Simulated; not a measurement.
Response to strain in AlP

Start from AlP in the zinc blende structure (space group F-43m, No. 216; a = 5.508 Å). Axes: x, y, z lie along the cube axes.

Strains are applied to the cell and any free atomic positions relax; under biaxial strain the out-of-plane vector relaxes too.

Levels (PAW): PBE (420 eV, scalar-relativistic without spin-orbit coupling); r2SCAN (500 eV, no spin-orbit coupling).

The base cell above is that of PBE; each level relaxes its own structures.

Notes on the quantities. energy relative to the base: free energy F.

```json
[
 {"case": "biaxial strain +1.86 %, plane normal [001], relaxed out of plane", "energy relative to the base, PBE": "+5.5 meV/atom", "energy relative to the base, r2SCAN": "+5.9 meV/atom"},
 {"case": "biaxial strain +0.78 %, plane normal [111], relaxed out of plane", "energy relative to the base, PBE": "+1.4 meV/atom", "energy relative to the base, r2SCAN": "+1.6 meV/atom"},
 {"case": "uniaxial strain ε_yy = +2.12 %", "energy relative to the base, PBE": "+3.6 meV/atom", "energy relative to the base, r2SCAN": "+3.9 meV/atom"},
 {"case": "uniaxial strain ε_zz = +0.81 %", "energy relative to the base, PBE": "+0.5 meV/atom", "energy relative to the base, r2SCAN": "(withheld)"},
 {"case": "tensor shear ε_xz = −1.01 %", "energy relative to the base, PBE": "+1.6 meV/atom", "energy relative to the base, r2SCAN": "(withheld)"}
]
```

Q: What belongs in the blanks?

A: 
- uniaxial strain ε_zz = +0.81 %, energy relative to the base, r2SCAN: +0.6 meV/atom
- tensor shear ε_xz = −1.01 %, energy relative to the base, r2SCAN: +1.8 meV/atom

The two levels differ by at most about 0.4 meV/atom. They put the cases in the same order.

Stability against distortions was not tested.
